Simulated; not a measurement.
Take ZnInGaO$_{4}$ (space group R3m, No. 160) as the base. This is an ordered model cell with Ga and Zn in separate layers; in the real compound they are mixed over the same sites.

```
CELL_PARAMETERS angstrom
      1.65535     0.95571     8.58736
     -1.65535     0.95571     8.58736
      0.00000    -1.91143     8.58736
ATOMIC_POSITIONS crystal
  In 0.99693 0.99693 0.99693
  Ga 0.21290 0.21290 0.21290
  Zn 0.78126 0.78126 0.78126
  O  0.13651 0.13651 0.13651
  O  0.87897 0.87897 0.87897
  O  0.28863 0.28863 0.28863
  O  0.70480 0.70480 0.70480
```

Cartesian axes are those of the cell as printed.

The values are results of Kohn–Sham DFT with the r2SCAN functional, run with PAW and 500 eV plane waves, scalar-relativistic without spin-orbit coupling, not measurements.

Now apply this change: tensor shear ε_xz = +1.54 % (engineering shear γ = 0.0308); the atoms relax in the strained cell.

Task: What does the calculation give for the stress and largest internal atomic displacement after the change?

Result: The stress (xx, yy, zz, yz, xz, xy; compression positive) comes out as (-0.10, -0.02, 0.02, -0.03, -2.00, 0.27) GPa; the largest internal atomic displacement amounts to 0.046 Å.

Whether these cells are dynamically stable was not tested.
